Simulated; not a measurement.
System: spinel CdAl2O4. Method: PBE (plane waves, PAW).

Run with plane-wave cutoff 520 eV, 8×8×8 k mesh, Fermi–Dirac smearing 0.01 eV, scalar-relativistic PAW data made under PBE.

The direct gap at Γ against volume; x = 100 ln(V/10.832 Å³). One gap is withheld.

```
V (Å³/atom)      x  gap (eV)
-----------  -----  --------
10.399       -4.08     2.908
10.616       -2.01     2.800
10.832        0.00     2.693
11.049        1.98     2.588
11.266        3.93         ?
```

Task: Fit a straight line to the rows shown, give the volume deformation potential and predict the withheld gap.

Result: Means of the 4 rows: x̄ = -1.027, ȳ = 2.7473 eV. Σ(x − x̄)(y − ȳ) = -1.0772 and Σ(x − x̄)² = 20.384, so the slope is -0.0528 eV per unit of x, and dE_g/d ln V = -5.3 eV. At x = 3.93: 2.7473 + (-0.0528) × (3.93 − (-1.027)) = 2.486 eV. The run gives 2.485 eV, 0.001 eV below the line.

Spin–orbit coupling is not included.

The program is a code for electronic structure.
